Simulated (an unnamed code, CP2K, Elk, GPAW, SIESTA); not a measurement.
**One structure in several programs: Si₂W (P1, 3 atoms in the cell)**

Self-consistent single point, at a second geometry (lattice scaled by 0.98). First geometry:

```
Si2W
1.0
   -1.60736     1.60736     3.90103
    1.60736    -1.60736     3.90103
    1.60736     1.60736    -3.90103
Si W
2 1
Direct
  0.33363   0.33916   0.00222
  0.66594   0.66311   0.99620
  0.00044   0.99773   0.00159
```

Shared settings, as the unnamed code writes them: kpoints.mp_grid.grid = 7 7 9; scf.occupations.method = fermi_dirac; scf.occupations.width = 0.0073 Ry. Potentials and cutoffs stand in the table.

| code | model | ΔF from the first geometry (meV/atom) | pressure (GPa) | largest force (eV/Å) | cutoff |
|---|---|---|---|---|---|
| Elk | PBE, all-electron FP-LAPW, Elk's shipped species files, default APW+lo basis | 79.3 | – | – | rgkmax 7 |
| SIESTA | GGA PBE, numerical atomic orbitals DZP, PseudoDojo PBE standard norm-conserving potentials (rewritten from UPF to PSML) | 69.9 | 22.84 | 0.467 | grid 350 Ry |
| GPAW | PBE, GPAW PAW datasets PBE (gpaw-data 1.0.1) | 63.3 | 21.64 | 0.445 | 600 eV |
| unnamed code | PBE, PAW files | 59.4 | 20.69 | 0.431 | 30.9 Ry |
| CP2K | PBE, GPW, DZVP-MOLOPT-SR-GTH basis, GTH-PBE potentials (GTH_POTENTIALS) | 56.4 | 19.91 | 0.415 | grid 500 Ry |

Size of the force on each atom (eV/Å): Sizes of forces hide their directions.

```tsv
code	Si1	Si2	W3
SIESTA	0.467	0.159	0.403
GPAW	0.445	0.151	0.416
unnamed code	0.431	0.148	0.408
CP2K	0.415	0.147	0.397
```

A dash marks a value that a program does not give, or that is left out as unsure.

On the unnamed code's run: spin-orbit coupling is off. Spin polarisation is off.

The spread over the programs that give each value: ΔF from the first geometry within 22.9 meV/atom; pressure within 2.93 GPa; largest force within 0.052 eV/Å.

SIESTA and CP2K use small atom-centred bases, whose incompleteness enters pressures, forces and empty levels differently from a plane-wave cutoff. Elk treats all electrons, but the usual bases taken here (sphere radii, linearisation, local orbitals, empty states) were not tested for convergence, so the values are no reference for the others. The unnamed code's pressure is given at a fixed set of plane waves, as the other plane-wave codes print theirs; with its correction for the finite basis it is 20.74 GPa. In the pressure, SIESTA (by 1.67) and CP2K (by 1.25) lie more than 1 GPa from the median of the plane-wave programs.

The starting cell comes from a database of computed structures (which also holds hypothetical and non-ambient phases and stackings), without a prior relaxation at this level. Its atoms were displaced at random from the sites of space group no. 139. For this run, on top of that: lattice scaled by 0.98.

Keys are those of the unnamed code.
